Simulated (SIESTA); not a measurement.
A working SIESTA input for ZnS (P6_3mc, 16 atoms in the cell) (DFT, LDA PW92, numerical atomic orbitals TZP, PseudoDojo LDA standard norm-conserving potentials (rewritten from UPF to PSML)):

```
# files in the folder: Zn.psml S.psml (PseudoDojo LDA standard)
SystemName  ZnS
SystemLabel zns

NumberOfAtoms                16
NumberOfSpecies              2
%block ChemicalSpeciesLabel
  1 30 Zn
  2 16 S
%endblock ChemicalSpeciesLabel
LatticeConstant              3.844951 Ang
%block LatticeVectors
     1.000000000    0.000000000    0.000000000
    -0.499999870    0.866025081    0.000000000
     0.000000000    0.000000000    6.535821393
%endblock LatticeVectors
AtomicCoordinatesFormat      Ang
%block AtomicCoordinatesAndAtomicSpecies
    -0.000001589    2.219883777   18.845173058  1
     1.922477589    1.109940223    6.280216558  1
    -0.000001589    2.219883777    3.135961843  1
     1.922477589    1.109940223   15.700918343  1
     0.000000000    0.000000000    0.001005197  1
     0.000000000    0.000000000   12.565961697  1
     1.922477589    1.109940223   21.996715447  1
    -0.000001589    2.219883777    9.431758947  1
     0.000000000    0.000000000   14.919880647  2
     0.000000000    0.000000000    2.354924147  2
     1.922477589    1.109940223   24.350634398  2
    -0.000001589    2.219883777   11.785677898  2
    -0.000001589    2.219883777    5.490885990  2
     1.922477589    1.109940223   18.055842490  2
     1.922477589    1.109940223    8.642930978  2
    -0.000001589    2.219883777   21.207887478  2
%endblock AtomicCoordinatesAndAtomicSpecies

XC.functional                LDA
XC.authors                   PW92
PAO.BasisSize                TZP
PAO.EnergyShift              0.005 Ry
MeshCutoff                   400 Ry
%block kgrid.MonkhorstPack
    5   0   0  0.0
    0   5   0  0.0
    0   0   1  0.0
%endblock kgrid.MonkhorstPack
OccupationFunction           FD
ElectronicTemperature        10 K

MaxSCFIterations             150
SCF.Mixer.Method             Pulay
SCF.Mixer.Weight             0.1
SCF.Mixer.History            8
SCF.DM.Tolerance             1.0E-04
Diag.ParallelOverK           true
WriteForces                  true
Charge.Mulliken              end
```

The run converged in 14 iterations: free energy E − TS -47886.7206 eV; top of the valence band (on the code's own zero) -4.22 eV; gap on the k-point mesh 2.06 eV; pressure -4.46 GPa; largest force (vector length) 0.032 eV/Å. Each of these slips is then made, one at a time:

(1)
```diff
-SCF.DM.Tolerance             1.0E-04
+SCF.DM.Tolerance             1.0E-01
+SCF.H.Tolerance              1.0 eV
```

(2)
```diff
-PAO.BasisSize                TZP
+PAO.BasisSize                6-31G
```

Problem. What happens in each case?

Solution. 
(1) A convergence threshold that is too loose. The run converged in 6 iterations without an error; against the sound input the free energy goes up by 3.6 meV/atom, the pressure goes from -4.46 to -4.32 GPa, the largest force moves little (0.032 to 0.033 eV/Å) and the gap on the mesh hardly changes (2.057 to 2.054 eV).

(2) A value that the program does not know. The program stopped before any SCF iteration.

The starting cell comes from a database of computed structures (which also holds hypothetical and non-ambient phases and stackings), without a prior relaxation at this level. Its lattice was rescaled by a random factor within 2.5 % of one. Values carry the incompleteness of an atom-centred basis. In the base run, with a pressure of about -4 GPa the cell is away from its equilibrium volume at this level.

Left out of this page: 1 run of the series held back from this collection; 4 runs of the series outside the window shown, repeating another row's setting, or not comparable.
